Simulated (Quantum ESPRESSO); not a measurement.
# A short convergence ladder for CoO (R3m, 4 atoms in the cell)

```xyz
4
Lattice="1.4986 -0.8652 4.8944 0.0000 1.7304 4.8944 -1.4986 -0.8652 4.8944" Properties=species:S:1:pos:R:3 pbc="T T T"
Co     0.0000     0.0000     0.0500
Co     0.0000     0.0000     7.3416
O      0.0000     0.0000     3.6708
O      0.0000     0.0000    11.0125
```
Moments meant for the start (each program seeds them in its own way; μB, in the order of the atoms Co Co O O): 3.0 -3.0 0.0 0.0.

Base method: PBE, PSlibrary PAW (PBE) pseudopotentials (plane waves; Quantum ESPRESSO 7.5).

Base settings: ecutwfc = 55 Ry; ecutrho = 330 Ry; occupations = smearing; smearing = fermi-dirac; degauss = 0.0036749 Ry; nspin = 2; K_POINTS = automatic 4 4 4 0 0 0; conv_thr = 1e-10 Ry; mixing_beta = 0.3.

The count of work is k-points × plane waves × bands × iterations; it is no time. Core times come from one kind of shared machine, to one figure; runs under 30 s give none.

**The k-point mesh**

The second cell is the first with its lattice scaled by 0.98.

Only quantities that move along the ladder and can be compared are tabulated.

```csv
K_POINTS,free energy less the last step's (meV/atom),energy of the compressed cell less the first (meV/atom),pressure (GPa),largest difference of a force vector from the last step's (eV/Å),count of work / last,core time / last (rough)
automatic 2 2 2 0 0 0,56.22,11.35,-3.32,0.152,0.096,0.3
automatic 3 3 3 0 0 0,13.16,19.78,-0.57,0.009,0.26,0.6
automatic 4 4 4 0 0 0,2.61,17.87,-1.34,0.030,0.42,0.7
automatic 6 6 6 0 0 0,0.00,16.45,-1.75,0.000,1.0,1
```

Coarsest K_POINTS that holds the energy of the compressed cell less the first within 2 meV/atom: not settled: the last two steps still differ by 1.4 meV/atom, over half the tolerance, so the ladder does not show it.

Coarsest K_POINTS that holds the forces within 0.02 eV/Å: not settled: the last two steps still differ by 0.030 eV/Å, over half the tolerance, so the ladder does not show it.

Coarsest K_POINTS that holds the free energy within 5 meV/atom: not settled: the last two steps still differ by 2.6 meV/atom, over half the tolerance, so the ladder does not show it.

On the base run: the starting cell has typed, rounded lattice constants, without a prior relaxation at this level. Its lattice was rescaled by up to half a per cent. One atom was moved a little off its site on purpose. The magnetic order is the one reached from the typed start; others were not searched systematically. Without a gap this mesh is coarse (it stands for a supercell whose shortest vector is 12 Å).
